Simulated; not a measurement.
Starting structure for the (001) surface of zinc-blende InP, (2x2) full plane of buckled P dimers (bottom of the slab: anion dimers, one H a dimer).

```xyz
38
Lattice="8.4287 0.0000 0.0000 0.0000 8.4287 0.0000 0.0000 0.0000 29.5000" Properties=species:S:1:pos:R:3 pbc="T T T"
P      0.0000     0.9837     9.5754
P      0.0000     3.2307     9.5754
P      4.2144     0.9837     9.5754
P      4.2144     3.2307     9.5754
In     2.1072     0.0000    10.8547
In     2.1072     4.2144    10.8547
In     6.3215     0.0000    10.8547
In     6.3215     4.2144    10.8547
P      2.1072     2.1072    12.3447
P      2.1072     6.3215    12.3447
P      6.3215     2.1072    12.3447
P      6.3215     6.3215    12.3447
In     0.0000     2.1072    13.8347
In     0.0000     6.3215    13.8347
In     4.2144     2.1072    13.8347
In     4.2144     6.3215    13.8347
P      0.0000     0.0000    15.3247
P      0.0000     4.2144    15.3247
P      4.2144     0.0000    15.3247
P      4.2144     4.2144    15.3247
In     2.1072     0.0000    16.8147
In     2.1072     4.2144    16.8147
In     6.3215     0.0000    16.8147
In     6.3215     4.2144    16.8147
P      2.1072     2.1072    18.3047
P      2.1072     6.3215    18.3047
P      6.3215     2.1072    18.3047
P      6.3215     6.3215    18.3047
In     0.0000     2.1072    19.7947
In     0.0000     6.3215    19.7947
In     4.2144     2.1072    19.7947
In     4.2144     6.3215    19.7947
P      0.9837     0.0000    21.2782
P      0.9837     4.2144    21.0382
P      3.2307     0.0000    21.0382
P      3.2307     4.2144    21.2782
H      0.0000     0.4797     8.2218
H      4.2144     0.4797     8.2218
```

Computed with PBE (plane waves to 420 eV, PAW).

Model: 38-atom slab, 13.1 Å thick at the start with caps and adatoms (thin: gaps and levels are the slab's own), 3x3x1 mesh, Fermi-Dirac 0.025 eV, dipole correction, 8 atoms held, the rest relaxed; no symmetry held; no spin, no spin-orbit, no U. Held atoms (counted from 1): 9, 10, 11, 12, 13, 14, 15, 16.

**Question.** Which atoms move most when this structure relaxes, how far, and what energy is gained?

**Answer.** the energy falls by 1.86 eV; like top atoms buckled by 0.7 Å. It is one candidate, not shown to be the stable structure of the face. Moves over a fifth of the largest (Å, atoms counted from 1):

```
atom     Δx     Δy     Δz
----  -----  -----  -----
P33    0.09   0.00  -0.57
P34    0.00  -0.01   0.37
In30   0.23  -0.25   0.01
P35   -0.10   0.00  -0.33
In29   0.23   0.24  -0.01
In31  -0.23   0.24  -0.01
In32  -0.23  -0.24   0.01
P2     0.00   0.13  -0.27
P4     0.00   0.13  -0.27
P25    0.00   0.04  -0.28
P28    0.00  -0.02   0.28
P26    0.00  -0.03  -0.25
P27    0.00   0.02   0.25
In22   0.00   0.02  -0.22
H37    0.02   0.19   0.02
H38   -0.02   0.19   0.02
In6    0.00  -0.15  -0.12
In23   0.00  -0.01   0.19
In8    0.00  -0.14  -0.10
In24   0.00   0.02   0.15
In21   0.00  -0.01  -0.14
P1     0.00   0.13   0.02
P3     0.00   0.13   0.02
P36    0.00  -0.01   0.12
```

Path of the relaxation:

```tsv
step	E − E_final (eV)
1	1.859
2	0.462
4	0.214
5	0.211
7	0.146
8	0.089
10	0.010
12	0.000
```
